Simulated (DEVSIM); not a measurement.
## abrupt In0.49Ga0.51P p-n junction

Device: abrupt In0.49Ga0.51P p-n junction, at 250 K.

| layer (left to right) | material | thickness (μm) | Nd (cm⁻³) | Na (cm⁻³) | τn (s) | τp (s) |
|---|---|---|---|---|---|---|
| 1 | In0.49Ga0.51P | 0.0660 | - | 1.4e18 | 3.9e-10 | 3.9e-10 |
| 2 | In0.49Ga0.51P | 34.0 | 9.4e14 | - | 3.9e-10 | 3.9e-10 |

Left contact: ohmic. Right contact: ohmic. Voltage is applied to the left contact. Recombination: SRH at mid-gap, Auger. Mobility is constant in doping.

The device is made up for the run: typed textbook-type constants, with dimensions and the other settings drawn at random. Values at 300 K; Nc and Nv go as T^1.5, mobilities as T to minus their exponent, the gap by Varshni's rule with the affinity fixed.

| parameter | In0.49Ga0.51P |
|---|---|
| gap (eV) | 1.89 |
| affinity (eV) | 4 |
| permittivity | 11.8 |
| Nc (cm⁻³) | 9e17 |
| Nv (cm⁻³) | 1.3e19 |
| μn (cm²/Vs) | 1500 |
| μp (cm²/Vs) | 80 |
| T exponent of μn | 1.66 |
| T exponent of μp | 2 |
| Cn (cm⁶/s) | 3e-30 |
| Cp (cm⁶/s) | 3e-30 |
| Varshni α (eV/K) | 0.0005 |
| Varshni β (K) | 250 |

Simulated with DEVSIM: 1D drift-diffusion, Boltzmann statistics, complete ionisation; no tunnelling, impact ionisation, image-force lowering or self-heating.

The potential step across the device at zero bias is 1.725 V, the largest field in the device at zero bias is 61000 V/cm and the dark forward voltage at 1 A/cm² is 1.504 V.

Dark forward current:

```
V (V)  J (A/cm²)
-----  ---------
0.20     1.5e-14
0.30     1.6e-13
0.35     5.3e-13
0.45     5.7e-12
0.50     1.9e-11
0.60     2.0e-10
0.70      2.1e-9
0.75      7.0e-9
0.85      7.7e-8
0.90      2.6e-7
1.00      2.8e-6
1.10      3.2e-5
1.15     0.00011
1.25      0.0013
1.30      0.0047
1.40       0.066
1.45        0.26
1.55         2.5
1.65         8.1
1.70          12
1.80          19
1.85          23
1.95          32
2.05          40
2.10          44
2.20          53
2.25          58
2.35          66
```

Small-signal capacitance in reverse bias (quasi-static):

```tsv
V (V)	C (nF/cm²)
-0.4	6.22
-1	5.46
-2	4.65
-3	4.11
-4	3.73
-6	3.20
-8	2.85
-10	2.60
-13	2.32
-16	2.11
-20	1.90
```
